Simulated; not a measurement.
Consider TiSi$_{2}$ (space group Fddd, No. 70; a = 4.8062 Å, b = 8.2649 Å, c = 8.5648 Å).

(Cell as relaxed with PBE.)

Levels (PAW, earlier PAW set): PBE (420 eV, no spin-orbit coupling); r2SCAN (500 eV, no spin-orbit coupling).

Each level relaxes its own structure.

```
base                  PBE    r2SCAN
---------------  --------  --------
volume per atom  14.18 Å³  13.97 Å³
band gap             zero      zero
```

The change: Ge takes the place of Si on all its sites; the structure is relaxed again.

```
quantity              PBE  r2SCAN
---------------  --------  ------
volume per atom  16.16 Å³       ?
band gap             zero       ?
```

Question: Predict the r2SCAN column.

Answer: 
- volume per atom, r2SCAN: 15.82 Å³
- band gap, r2SCAN: zero

PBE's volume per atom lies 0.34 Å³ above r2SCAN's (2.1 %); the two agree on the band gap. Neither level is exact; r2SCAN is the comparison here, not a measurement.

No phonon test of stability was made. The final runs are not spin-polarised.
